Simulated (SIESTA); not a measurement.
```
CELL_PARAMETERS angstrom
      2.75890     0.00000     0.00000
      1.37945     2.38928     0.00000
      0.00000     0.00000    29.76838
ATOMIC_POSITIONS crystal
  Pd 0.33333 0.33333 0.23515
  Pd 0.66667 0.66667 0.31082
  Pd 0.00000 0.00000 0.38649
  Pd 0.33333 0.33333 0.46216
  Pd 0.66667 0.66667 0.53783
  Pd 0.00000 0.00000 0.61351
  Pd 0.33333 0.33333 0.68918
  Pd 0.66667 0.66667 0.76485
```

Level of theory: GGA PBE, numerical atomic orbitals TZP, PseudoDojo PBE standard norm-conserving potentials (rewritten from UPF to PSML) run with SIESTA 5.4.2.

The set-up and first iterations of a SIESTA log for a (111) slab of Pd (cut from a parent of space group no. 225; 8 atoms in the cell):

```
reinit: Reading from file input.fdf

reinit: System Name: Pd
reinit: System Label: Pd

coor:   Atomic-coordinates input format  =     Cartesian coordinates
coor:                                            (in Bohr units)

siesta: Atomic coordinates (Bohr) and species
siesta:      2.60678   1.50502  13.22809  1        1
siesta:      5.21356   3.01005  17.48506  1        2
siesta:      0.00000   0.00000  21.74187  1        3
siesta:      2.60678   1.50502  25.99867  1        4
siesta:      5.21356   3.01005  30.25542  1        5
siesta:      0.00000   0.00000  34.51245  1        6
siesta:      2.60678   1.50502  38.76919  1        7
siesta:      5.21356   3.01005  43.02599  1        8

siesta: System type = slab

initatomlists: Number of atoms, orbitals, and projectors:      8   200   144

siesta: ******************** Simulation parameters ****************************
redata: Spin configuration                          = none
   [... lines left out ...]
diag: Use parallel 2D distribution                  =   F
diag: Parallel block-size                           = 64
diag: Parallel distribution                         =     1 x     1
diag: Used triangular part                          = Lower
diag: Absolute tolerance                            =  0.100E-15
diag: Orthogonalization factor                      =  0.100E-05
diag: Memory factor                                 =  1.0000

superc: Internal auxiliary supercell:     9 x     9 x     1  =      81
superc: Number of atoms, orbitals, and projectors:    648  16200  11664

                        Single-point calculation

superc: Internal auxiliary supercell:     9 x     9 x     1  =      81
superc: Number of atoms, orbitals, and projectors:    648  16200  11664

outcell: Unit cell vectors (Ang):
        2.758897    0.000000    0.000000
        1.379449    2.389275    0.000000
        0.000000    0.000000   29.768381

outcell: Cell vector modules (Ang)   :    2.758897    2.758897   29.768381
outcell: Cell angles (23,13,12) (deg):     90.0000     90.0000     60.0000
outcell: Cell volume (Ang**3)        :    196.2261
new_DM -- step:     1
Initializing Density Matrix...

Attempting to read DM from file... Failed...
DM filled with atomic data:

InitMesh: MESH = 30 x 30 x 360 = 324000
InitMesh: Mesh cutoff (required, used) =   350.000   404.200 Ry

stepf: Fermi-Dirac step function
        iscf     Eharris(eV)        E_KS(eV)     FreeEng(eV)     dDmax    Ef(eV) dHmax(eV)
   scf:    1   -29429.291648   -29487.379257   -29487.885194  2.049692 -6.733694  5.290738
   scf:    2   -28856.509190   -29282.611866   -29282.986907  0.321718 -6.206074131.429826
   scf:    3   -29531.952120   -29432.908080   -29433.398474  0.199700 -6.291572 70.419261
   scf:    4   -29455.406722   -29455.181260   -29455.718026  0.272002 -6.358606 48.735865
   scf:    5   -29434.677087   -29456.735644   -29457.272490  0.101330 -6.354686 48.744958
```

Problem. How does the run end?

Solution. The run ended unconverged after 150 iterations. It gives no final result for the task that was set. The log goes on:

```
   [... 141 lines left out ...]
   scf:  147   -29488.179306   -29488.179313   -29488.715517  0.000161 -6.136193  0.006027
   scf:  148   -29488.179327   -29488.179321   -29488.715516  0.000154 -6.136149  0.007336
   scf:  149   -29488.179303   -29488.179314   -29488.715516  0.000180 -6.136190  0.009825
   scf:  150   -29488.179293   -29488.179307   -29488.715514  0.000084 -6.136207  0.017938
SCF_NOT_CONV: SCF did not converge in maximum number of steps (required).
SCF_NOT_CONV: SCF did not converge in maximum number of steps (required).
Geom step, scf iteration, dDmax, dHmax:    0   150      0.000084     0.001318
Geom step, scf iteration, dDmax, dHmax:    0   150      0.000084     0.001318

ABNORMAL_TERMINATION
ABNORMAL_TERMINATION
Stopping Program from Node:    0
Stopping Program from Node:    0
```

The starting cell has typed, rounded lattice constants, without a prior relaxation at this level. The slab is cut from that crystal, and its faces are unrelaxed. Its lattice was rescaled by up to half a per cent. Values carry the incompleteness of an atom-centred basis.

The run was DFT, GGA PBE, numerical atomic orbitals TZP, PseudoDojo PBE standard norm-conserving potentials (rewritten from UPF to PSML). Main settings of its input:

```
key                                      value
---------------------  -----------------------
XC.functional                              GGA
XC.authors                                 PBE
potentials             PseudoDojo PBE standard
PAO.BasisSize                              TZP
PAO.EnergyShift                       0.005 Ry
MeshCutoff                              350 Ry
kgrid.MonkhorstPack                      6 6 1
OccupationFunction                          FD
ElectronicTemperature                   0.1 eV
MaxSCFIterations                           150
SCF.Mixer.Method                       Broyden
SCF.Mixer.Weight                          0.25
```
